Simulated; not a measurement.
Base system: BAs in the zinc blende structure (space group F-43m, No. 216; a = 4.768 Å). Axes: x, y, z lie along the cube axes.

Now apply this change: uniaxial strain ε_xx = −3.52 %, all other strain components held at zero; the atoms relax in the strained cell.

Levels (PAW): PBEsol (420 eV, without spin-orbit coupling); r2SCAN (500 eV, no SOC); HSE06 (420 eV, no spin-orbit coupling).

At the geometry relaxed with PBEsol, these levels gave the following band gaps, in shuffled order: (a) 1.21 eV, (b) 0.50 eV, (c) 0.75 eV.

Task: Match each gap to its level.

Result: (a) HSE06; (b) PBEsol; (c) r2SCAN.

Single points use the geometry relaxed with PBEsol. HSE06 was sampled on its mesh, a few special points and the semilocal edge points, so its gap is an upper bound. No phonon test of stability was made.
